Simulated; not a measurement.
**diamond: the defect B on the C site + N on the C site (B_C+N_C)**

The numbers are results of PBE, PAW (plane waves to 420 eV), not measurements. Details: 64-site cell; 2×2×2 shifted k-points; start: the C site; C 1.55 Å away; energies good to tenths of an eV; relaxed from one start, so a lower configuration may exist.

Neighbours after relaxation, in Å: of the B atom: C 1.58, C 1.58, C 1.58, N 1.60; of the N atom: C 1.54, C 1.54, C 1.54, B 1.60.

```csv
charge,moment (μB),point group,largest move off a lattice site (Å)
0,not spin-polarised,C3v,0.04
```

Point groups are those of the whole cell at tolerances of 0.03 and 0.1 Å ("near" where only the looser one holds); none is given for unsettled states.

All states together cost very roughly 110 core-seconds.
